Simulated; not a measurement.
# How the band gap of cubic perovskite PbTiO3 (cubic high-temperature phase) moves with the method

No measured value is used here.

```json
[
 {"level (code)": "LDA", "value (eV)": "(withheld)", "cell (Å³/atom)": "11.72"},
 {"level (code)": "LDA+SOC", "value (eV)": "1.53", "cell (Å³/atom)": "12.14"},
 {"level (code)": "PBE", "value (eV)": "1.66", "cell (Å³/atom)": "12.48"},
 {"level (code)": "PBE+SOC", "value (eV)": "(withheld)", "cell (Å³/atom)": "12.48"},
 {"level (code)": "PBEsol", "value (eV)": "(withheld)", "cell (Å³/atom)": "12.04"},
 {"level (code)": "PBEsol+SOC", "value (eV)": "1.53", "cell (Å³/atom)": "12.04"},
 {"level (code)": "r²SCAN", "value (eV)": "1.92", "cell (Å³/atom)": "12.19"},
 {"level (code)": "r²SCAN+SOC", "value (eV)": "1.88", "cell (Å³/atom)": "12.18"},
 {"level (code)": "HSE06", "value (eV)": "2.72", "cell (Å³/atom)": "12.07"},
 {"level (code)": "HSE06+SOC", "value (eV)": "2.69", "cell (Å³/atom)": "12.14"},
 {"level (code)": "r²SCAN0", "value (eV)": "3.70", "cell (Å³/atom)": "12.14"}
]
```

Problem. What belongs in the gaps?

Solution. 
- LDA, value (eV): 1.51
- PBE+SOC, value (eV): 1.62
- PBEsol, value (eV): 1.57

Computed values are for a static lattice. Spin–orbit coupling is included only where a level's name says +SOC; with heavier elements it mostly lowers gaps and can invert bands.  LDA, PBE, PBE+SOC, PBEsol, PBEsol+SOC, r²SCAN, r²SCAN+SOC, HSE06: the relaxation could not lower the start's symmetry, so the cell can be a saddle point above a distorted one. Values are at the level's own relaxed cell; LDA+SOC at a fixed cell, not relaxed at this level and not confirmed as the measured one; HSE06+SOC at a fixed cell, not relaxed at this level and not confirmed as the measured one; r²SCAN0 at a fixed cell, not relaxed at this level and not confirmed as the measured one. Cutoffs and k meshes differ between the levels. The program's density-functional and Hartree–Fock values are scalar-relativistic unless marked +SOC, with PAW data made under PBE.
